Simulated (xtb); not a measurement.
xtb 6.7.1, GFN2-xTB: Nb(NH)(F)(NMe2)2 (C[N](C)[Nb](=[NH])([F])[N](C)C), 22 atoms. The geometry is a generated start, not checked to be a minimum at this level.

| Item | Result |
|---|---|
| method | GFN2-xTB |
| --acc | 1 (default) |
| --etemp (K) | 300 (default) |
| detailed input (--input) | none: ANC optimiser, Lindh (1995) Hessian, microcycle=20, maxdispl=1.0, hlow=0.01 (default) |
| basis functions | 55 |
| valence electrons | 56 |

```xyz
22

Nb     1.0277     0.1086    -0.6711
N      0.8419    -0.5486    -2.3059
H      0.8985    -0.8819    -3.2672
F      2.7209     0.8015    -0.0930
N     -0.3771     1.4768    -0.5178
C     -1.5473     1.7745    -1.3163
C     -0.2851     2.3933     0.6032
H     -2.4635     1.6844    -0.7113
H     -1.5039     2.7994    -1.7122
H     -1.6005     1.0685    -2.1468
H     -0.2798     3.4332     0.2464
H     -1.1427     2.2803     1.2851
H      0.6387     2.2305     1.1690
N      0.5773    -1.4358     0.4741
C      0.3321    -1.2274     1.8886
C      0.3799    -2.8327     0.1335
H     -0.6966    -1.5256     2.1554
H      1.0248    -1.8317     2.4959
H      0.4698    -0.1720     2.1590
H      1.0578    -3.4722     0.7157
H     -0.6548    -3.1472     0.3466
H      0.5818    -2.9758    -0.9309
```

Charge 0 and multiplicity 1 are set for this test and not shown to be the ground state.

The structure is relaxed from this start with --opt LEVEL for the levels crude, sloppy, loose, lax, normal, tight, vtight, extreme, once each. Up to the end of the extreme run atoms move by at most 0.54 Å along an axis.

Question: Choose the cheapest level whose final energy lies within 1 meV of that of extreme.

Answer: tight: 44 cycles against 68, ending 0.58 meV above.

```
level    cycles  energy above the extreme run (meV)  gradient norm (eV/Å)
-------  ------  ----------------------------------  --------------------
crude         1                                  14                  0.18
sloppy        1                                  14                  0.18
loose         1                                  14                  0.18
lax          10                                 6.2                 0.048
normal       22                                 2.8                 0.011
tight        44                                0.58                0.0045
vtight       68                          under 0.01                0.0025
extreme      68                                   —                0.0025
```
